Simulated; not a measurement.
Subject: the formation energy of Sr2Ag(SBr)2 (I4/mmm) from the elements. Reaction: 2 S (Fddd) + 2 Br (Cmce) + Ag (fcc) + 2 Sr (fcc) → Sr2Ag(SBr)2 (I4/mmm). The sign is products less reactants. The value is per atom of the solid.

Sr2Ag(SBr)2 (I4/mmm), 7 atoms in the cell; this is a cell whose start was taken from, or built on, an entry of a structure database, and that this text hasn't matched to a measured one; metallic (partly filled levels) with PBE, k-point mesh 8×8×8 on the run's own vectors.
```
AgSr2Br2S2
1.0
    0.00000    -4.81583     0.00000
    4.81583     0.00000     0.00000
   -2.40791     2.40791     8.10252
Sr Ag Br S
2 1 2 2
Direct
  0.61910   0.61910   0.23820
  0.38090   0.38090   0.76180
  0.00000   0.00000   0.00000
  0.19125   0.19125   0.38250
  0.80875   0.80875   0.61750
  0.50000   0.00000   0.00000
  0.00000   0.50000   0.00000
```

S (Fddd), 32 atoms in the cell, k-point mesh 4×4×4 on the run's own vectors. Conventional cell: a = 10.3211 Å, b = 12.6924 Å, c = 24.3750 Å, α = 90.00°, β = 90.00°, γ = 90.00°.

Br (Cmce), 4 atoms in the cell, k-point mesh 10×10×4 on the run's own vectors. Conventional cell: a = 6.981 Å, b = 4.147 Å, c = 8.579 Å, α = β = γ = 90.00°.

Ag (fcc, Fm-3m), 1 atom in the cell, k-point mesh 26×26×26 on the run's own vectors. Conventional cell: a = 4.073 Å, b = 4.073 Å, c = 4.073 Å, α = 90.00°, β = 90.00°, γ = 90.00°.

Sr (fcc, Fm-3m), 1 atom in the cell, k-point mesh 18×18×18 on the run's own vectors. Conventional cell: a = b = c = 5.937 Å, α = β = γ = 90.00°.

All numbers come from an electronic-structure code, plane waves with PAW, the program's default PAW set, cutoff 420 eV. The structures are at rest with PBE+D3(BJ); other levels are single points on them. Neutral cells; Fermi-Dirac smearing of at most 0.10 eV in the solids, energies taken to zero width. The lattices are those relaxed with PBE+D3(BJ), so at other levels the solids can be strained, which adds to the spread. Larger cells are relaxed from a start prepared with the learned potential CHGNet, on a coarser mesh till forces fall under 0.03 eV/Å, which some starts already meet. A dispersion term (D3(BJ), or D4 for r2SCAN) was computed beside these levels and is taken off wherever the name lacks it. Space groups of crystals are read within 0.01 Å. Nuclei at rest; no vibrational terms. Cells are local rest points, mostly with their start's symmetry.

### Question
Predict the value from PBE.

### Answer
-1.48 eV/atom, for 2 S (Fddd) + 2 Br (Cmce) + Ag (fcc) + 2 Sr (fcc) → Sr2Ag(SBr)2 (I4/mmm).

### Question
What do the other levels give, and how wide is the spread?

### Answer
```json
[
 {"Level": "PBE+D3(BJ)", "value (eV/atom)": "-1.51", "less PBE": "-0.03"}
]
```

The levels shown span 0.03 eV/atom, from PBE+D3(BJ) (-1.51) to PBE (-1.48).
